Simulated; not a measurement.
Consider a 32-atom cell of (Si,Ge) started in the diamond structure, site fractions Si 0.875, Ge 0.125, short-range order 0.00 in the first shell of the mixed sites (0 is random, a negative value favours unlike neighbours), space group P1 at the end. Its start:

```
CELL_PARAMETERS angstrom
     -5.50556     5.50552     5.50550
      5.50574    -5.50587     5.50603
      5.50579     5.50610    -5.50585
ATOMIC_POSITIONS crystal
  Si 0.99962 0.24829 0.74959
  Si 0.99941 0.50048 0.49879
  Si 0.99951 0.74404 0.24500
  Si 0.24941 0.00007 0.75403
  Si 0.99973 0.00055 0.00066
  Si 0.25041 0.25491 0.49981
  Si 0.25005 0.49935 0.24973
  Si 0.50004 0.75017 0.75000
  Ge 0.24469 0.74410 0.99435
  Si 0.50683 0.00058 0.50728
  Si 0.50068 0.25676 0.25114
  Si 0.74810 0.49907 0.74927
  Si 0.49529 0.49426 0.99464
  Si 0.75072 0.75031 0.50519
  Si 0.75743 0.00651 0.25048
  Si 0.74997 0.25001 0.00001
  Si 0.24791 0.49278 0.99844
  Si 0.24928 0.74870 0.74425
  Ge 0.24999 0.00080 0.50032
  Si 0.49981 0.24971 0.99992
  Si 0.24981 0.25139 0.24999
  Si 0.49887 0.50016 0.74902
  Si 0.50072 0.74917 0.50132
  Si 0.75053 0.00115 0.99931
  Ge 0.50463 0.00543 0.25485
  Si 0.75193 0.25112 0.75228
  Si 0.75063 0.50136 0.50156
  Si 0.99333 0.74874 0.99701
  Ge 0.74923 0.74941 0.25018
  Si 0.99989 0.99968 0.75182
  Si 0.00184 0.25279 0.50119
  Si 0.99969 0.49817 0.24854
```

The mixing enthalpy is taken against the end members in the diamond type, relaxed in the same cell and mesh.

Levels used, each named beside its values: PBE (plane waves to 420 eV, PAW); HSE06 (plane waves to 420 eV, PAW). Geometries and values that name no level are of the first. Spin–orbit coupling is left out; PBE gaps are too small against experiment. Its k-point mesh 3×3×3, Fermi–Dirac width 0.01 eV. HSE06 ran on meshes of its own (2×2×2); its edges and gaps are taken over the mesh and over extra points off it, mostly where PBE has its edges.

```csv
end member,weight,volume per atom (Å³),PBE gap (eV)
Si,0.875,20.46,0.61
Ge,0.125,23.89,0.00
```

Q: Predict the alloy's volume, bond lengths, mixing enthalpy and gap.

A: 
| Item | Result |
|---|---|
| volume per atom | 20.81 Å³ |
| Si–Si bonds | 2.371 Å on average, from 2.359 to 2.387 (49) |
| Ge–Si bonds | 2.415 Å on average, from 2.408 to 2.421 (14) |
| Ge–Ge bonds | 2.466 Å on average, from 2.466 to 2.466 (1) |
| mixing enthalpy per site of the mixed sublattice | 7 meV |
| departure of the mean lattice parameter from Vegard's line | under 0.15 %, inside the noise of the relaxations |
| PBE gap over the mesh and listed points off it | 0.59 eV |
| HSE06 gap (2×2×2 mesh) | 1.14 eV |
